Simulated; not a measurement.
## How the smallest direct gap on the k points sampled of fluorite HgF₂ moves with the method

No measured value is used here.

```tsv
level (code)	value (eV)
LDA	(withheld)
LDA+SOC	(withheld)
BLYP	(withheld)
PBEsol	0.80
PBEsol+SOC	0.38
r²SCAN	1.50
r²SCAN+SOC	1.07
HSE06	(withheld)
HSE06+SOC	2.47
PBE0	3.64
r²SCAN0	4.04
Hartree–Fock	12.76
```

Problem. Complete the blanks.

Solution. 
- LDA, value (eV): 0.69
- LDA+SOC, value (eV): 0.27
- BLYP, value (eV): 0.95
- HSE06, value (eV): 2.90

Computed values are for a static lattice. Spin–orbit coupling is included only where a level's name says +SOC; with heavier elements it mostly lowers gaps and can invert bands.  Values are at the measured cell. Cutoffs and k meshes differ between the levels. The program's density-functional and Hartree–Fock values are scalar-relativistic unless marked +SOC, with PAW data made under PBE.
